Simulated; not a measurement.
Cell and atoms of amorphous hafnia (Hf16O32): The frame is taken from the quench, at a set temperature of 300 K (mean kinetic temperature of the stretch 344 K), run with the CHGNet potential and a short-range wall. O atoms were pushed apart under 1.9 Å during the dynamics, to hinder bonds among them. The volume is set by the preparation, not predicted. It is a model cell: composition and starting density were chosen by hand, and all elements were melted together. The stretch lasted under a few ps.

```xyz
48
Lattice="8.7880 0.0000 0.0000 0.0000 8.7880 0.0000 0.0000 0.0000 8.7880" Properties=species:S:1:pos:R:3 pbc="T T T"
Hf     8.6848     4.3372     4.7072
Hf     3.1120     0.1436     3.2750
Hf     1.0332     3.2173     1.7519
Hf     3.7958     3.8780     3.7445
Hf     5.8552     7.2495     3.3091
Hf     6.1280     5.3821     6.7090
Hf     7.7768     2.3821     7.1980
Hf     6.5973     1.7364     4.0958
Hf     1.9779     0.1510     0.3161
Hf     4.4308     2.6015     0.2646
Hf     3.0216     6.7281     6.1021
Hf     4.0859     5.9614     0.7111
Hf     8.5351     7.8191     5.3313
Hf     1.9931     1.5132     6.1473
Hf     0.3851     6.0080     8.2231
Hf     5.9757     8.5076     8.2646
O      3.1108     2.0242     4.5523
O      2.3001     8.4810     7.1875
O      0.9780     6.2148     5.9280
O      1.6012     8.5159     4.5256
O      4.2743     0.5357     0.1499
O      2.8166     7.5142     1.6388
O      4.7593     6.8960     7.5537
O      8.3449     2.8967     3.1676
O      6.8780     3.4755     5.4365
O      6.3906     1.2082     5.9922
O      5.1321     0.2794     3.1350
O      4.9959     4.4336     8.2583
O      0.6402     2.1262     0.0716
O      5.3882     2.8106     3.0083
O      0.4498     4.8822     1.0382
O      3.1603     2.3738     7.5657
O      4.1718     7.5593     4.6379
O      3.2310     3.8208     1.5020
O      7.4371     8.5097     3.8011
O      0.3755     7.8685     0.2614
O      0.0304     0.7127     6.3208
O      1.7664     4.3344     3.8024
O      2.3021     1.4322     1.9457
O      2.4955     5.9395     8.0507
O      4.1164     5.0468     5.5941
O      0.6567     3.0499     5.9894
O      7.8334     4.4841     7.5167
O      6.4968     1.7284     8.7302
O      7.3872     7.1048     7.1751
O      7.2209     5.9846     4.6033
O      5.9632     7.3643     1.1627
O      4.7515     5.6300     2.6588
```

Calculation: PBE, scalar-relativistic without spin-orbit coupling (plane waves to 420 eV, PAW). Sampling: one k-point at (1/4, 1/4, 1/4); Fermi-Dirac width 0.02 eV; no spin polarisation.

### Question
What static pressure (without the ions' kinetic part) does the frame have on this sampling and cutoff?

### Answer
-5.56 GPa

### Question
What forces act on the atoms?

### Answer

```csv
atom,Fx,Fy,Fz
Hf1,0.77,0.19,-0.71
Hf2,0.36,-0.17,0.29
Hf3,0.79,-1.06,0.06
Hf4,0.07,1.17,-0.24
Hf5,-0.17,-0.76,-0.48
Hf6,-0.73,-0.59,-0.50
Hf7,-0.12,-0.76,-0.07
Hf8,0.45,-0.54,-0.97
Hf9,-0.04,0.60,0.36
Hf10,-0.28,-0.48,-0.23
Hf11,-0.05,0.07,1.02
Hf12,-0.62,0.05,0.11
Hf13,0.26,0.13,0.13
Hf14,0.84,0.23,0.05
Hf15,1.13,0.77,0.21
Hf16,-0.24,0.17,1.28
O17,0.53,-0.39,-0.33
O18,0.99,0.27,-1.50
O19,-0.67,-0.65,-0.25
O20,-0.45,-0.50,0.70
O21,-0.14,-0.35,-0.11
O22,0.72,0.57,0.26
O23,0.62,0.39,-0.68
O24,-0.44,-0.03,0.93
O25,0.00,0.68,0.25
O26,-0.62,-1.09,1.47
O27,0.17,1.75,-0.47
O28,1.32,0.22,0.31
O29,-0.55,-0.51,-0.58
O30,-1.25,1.00,0.08
O31,-0.37,1.09,-0.27
O32,-0.24,-0.09,-0.06
O33,-0.26,-0.67,0.36
O34,0.02,0.53,-0.01
O35,0.93,0.52,0.15
O36,-0.76,-1.31,-0.03
O37,-0.27,0.47,0.95
O38,-0.22,-0.04,-0.91
O39,-0.01,-0.13,0.13
O40,-0.94,-0.37,0.76
O41,0.93,-0.70,-0.84
O42,0.39,0.33,0.43
O43,-0.81,0.79,-0.06
O44,-0.01,0.19,-0.81
O45,-0.46,-0.36,-0.58
O46,0.15,0.52,0.70
O47,-0.23,-0.43,-0.51
O48,-0.51,-0.71,0.23
```
(forces in eV/Å)
